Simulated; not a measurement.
Take Mg2Ge in the anti-fluorite structure (space group Fm-3m, No. 225; a = 6.421 Å) as the base. Axes: x, y, z lie along the cube axes.

Computed with PBE (plane waves to 420 eV, PAW, no SOC).

Strains are applied to the cell and any free atomic positions relax.

One change was made to it. Results:

| quantity | base | after |
|---|---|---|
| smallest direct gap | 0.95 eV | 0.80 eV |
| electron mass | 0.55 mₑ along k, 0.19 mₑ across (at X) | 0.54 mₑ along k, 0.19 mₑ across (at X) |
| valence-band top at Γ (three highest levels, from the VBM) | 0.00, 0.00, 0.00 eV | 0.00, 0.00, -0.09 eV |

Problem. Which of these changes matches the shifts?
(A) uniaxial strain ε_zz = +1.00 %
(B) uniaxial strain ε_zz = −1.50 %
(C) uniaxial strain ε_zz = +2.00 %
(D) uniaxial strain ε_zz = +0.50 %
(E) uniaxial strain ε_zz = −0.50 %

Solution. C, uniaxial strain ε_zz = +2.00 %. For comparison, the electron mass in the other runs: uniaxial strain ε_zz = −1.50 % gives 0.53 mₑ along k, 0.19 mₑ across (at X); uniaxial strain ε_zz = +0.50 % gives 0.55 mₑ along k, 0.19 mₑ across (at X); uniaxial strain ε_zz = −0.50 % gives 0.55 mₑ along k, 0.19 mₑ across (at X); uniaxial strain ε_zz = +1.00 % gives 0.55 mₑ along k, 0.19 mₑ across (at X).

Masses are band curvatures over ±0.01 Å⁻¹ around the edge. Along k means along the line from Γ to the band edge. Whether these cells are dynamically stable was not tested. The zero or small gap of Mg2Ge can change with the level of theory.

The program is an electronic-structure code.
